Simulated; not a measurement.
Start from YN in the rock salt structure (space group Fm-3m, No. 225; a = 4.896 Å). Axes: x, y, z lie along the cube axes.

Computed with an electronic-structure code, r2SCAN, PAW, cutoff 500 eV, no spin-orbit coupling.

One thing is altered: tensor shear ε_xy = +2.00 % (engineering shear γ = 0.0400); the atoms relax in the strained cell.

Problem. Predict the stress tensor and what it implies for the stiffness.

Solution. Stress of the strained cell less that of the base (GPa, compression positive):
```
   0.10   -5.27    0.00
  -5.27    0.10    0.00
   0.00    0.00   -0.16
```

Then −Δσ/γ with γ = 2ε = 0.0400 gives secant stiffness values (nonlinear terms included at this strain): C66 ≈ 132 GPa.

As a check, the harmonic strain energy −½ V₀ Δσ:ε is 9.6 meV/atom; the computed energy rise is 9.6 meV/atom.

Whether these cells are dynamically stable was not tested.
